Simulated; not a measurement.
Surface: Si(100) 2x1 dimer surface, one row of 4 dimers, 5 layers, bottom layer H-capped and fixed, every top atom capped by H; cell 7.7 x 15.3 Å; two neighbouring H replaced by SH; about 7 Å thick over its heavy atoms, 24 atoms held; the lower dihydride is canted and the layers over it are shifted sideways by a few tenths of an Å, alike in all states. The numbers are results of PBE-D3(BJ) (plane waves to 420 eV, PAW), not measurements. k mesh 2 x 1 x 1. The slab states were run without spin polarisation. Results hold for this slab, coverage and mesh. Electronic energies at 0 K: ends relaxed, saddle points by climbing-image NEB or a search from the band's top, no zero-point energy. The saddle order is not shown. The relaxed ends are local minima reached from one prepared geometry each.

Step: H2S attacks the fragment of TMA (twice exchanged) and alkane forms. It starts from the surface left by an earlier step (the surface fragment of TMA exchanges a second ligand with a neighbouring S-H group), after CH4 has left. Bonds to break: Al(a0)-C(a9), S(c0)-H(c1). Bonds to form or keep: Al(a0)-S(c0), C(a9)-H(c1).

Relaxed start, atoms near the reaction:

| atom | x (Å) | y (Å) | z (Å) |
|---|---|---|---|
| Si(1) | 9.349 | 4.455 | 7.586 |
| Si(3) | 4.068 | 4.454 | 7.586 |
| H(30) | 8.874 | 4.399 | 9.004 |
| H(31) | 4.541 | 4.396 | 9.005 |
| Si(32) | 9.326 | 8.324 | 7.629 |
| Si(34) | 4.098 | 8.325 | 7.630 |
| S(62) | 4.739 | 8.550 | 9.670 |
| S(64) | 8.698 | 8.521 | 9.675 |
| Al(a0) | 6.710 | 7.526 | 9.971 |
| C(a9) | 6.700 | 5.600 | 10.321 |
| H(a10) | 5.798 | 5.316 | 10.882 |
| H(a11) | 6.707 | 5.006 | 9.399 |
| H(a12) | 7.590 | 5.310 | 10.898 |
| S(c0) | 6.742 | 8.430 | 12.370 |
| H(c1) | 5.945 | 7.472 | 12.903 |
| H(c2) | 7.869 | 7.766 | 12.725 |

Question: Predict the barrier and the reaction energy of this step.

Answer: Barrier 0.59 eV forward and 1.25 eV back, reaction energy -0.66 eV.

Question: How long are the bonds that change, at the top of the path?

Answer: 
```
pair          start (Å)  top (Å)  end (Å)
------------  ---------  -------  -------
Al(a0)-C(a9)       1.96     2.07     3.59
Al(a0)-S(c0)       2.56     2.40     2.19
C(a9)-H(c1)        3.28     1.55     1.10
S(c0)-H(c1)        1.35     1.61     3.66
```

Here TMA is trimethylaluminium monomer, Al(CH3)3.
